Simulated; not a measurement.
**Defect calculation: Sn on the Al site (Sn_Al) in fcc Al**

All values below come from PBE, PAW (plane waves to 420 eV). Details: 108-site cell; 4×4×4 shifted k-points; start: the Al site; no spin–orbit coupling; not converged in cell size; the relaxation kept the symmetry of the starting site.

Neighbours after relaxation, in Å: of the Sn atom: Al 2.95, Al 2.95, Al 2.95, Al 2.95, Al 2.95, Al 2.95, Al 2.95, Al 2.95 (the shell may go on).

Formation energies E_f are those of the neutral cell. Chemical conditions: host crystal and elements as references (Δμ(Al) = 0.00 eV, Δμ(Sn) = 0.00 eV; Sn taken from its element, since no compound that bounds it was computed at this level; only phases computed here count, gases as isolated molecules at 0 K). Reference phases: Al: fcc Al, Sn: beta tin.

```tsv
charge	moment (μB)	point group	largest move off a lattice site (Å)	E_f, host crystal and elements as references (eV)
0	not spin-polarised	Oh	0.09	0.84
```

Point groups are those of the whole cell at tolerances of 0.03 and 0.1 Å ("near" where only the looser one holds); none is given for unsettled states.

All states together cost about 9 core-minutes (a rough figure).
